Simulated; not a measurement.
Effect of Si on a Mg site, symmetric start on Mg

The parent structure is a 16-atom supercell of Mg in the hcp (Mg type) structure (space group P6_3/mmc, No. 194; a = 3.1864 Å, c = 5.2238 Å) at its relaxed geometry.

Perturbation: a neutral Si on a Mg site, symmetric start, atoms relaxed at fixed cell.

Level of theory: PBE/PAW, without spin-orbit coupling. Settings: 6×6×6 k-points, 0.05 eV Fermi–Dirac smearing.

```tsv
quantity	base	changed	shift
pressure	0.0 GPa	-1.3 GPa	-1.3 GPa
energy gained by relaxation	–	0.06 eV	–
largest displacement of a host atom from its site in the perfect cell	–	0.07 Å	–
mean distance from the defect site to its nearest host atoms	3.19 Å	3.14 Å	-0.05 Å
```

Cost of the whole job for the changed cell (relaxation, final SCF and bands): very roughly 9 core-minutes.

The cell is small, so the values are those of an ordered compound at a high defect concentration; dilute-limit values will differ. The defect started on the symmetric site and kept its symmetry, so it may sit on a saddle. All final runs are without spin polarisation. The defect cell is not spin-polarised.
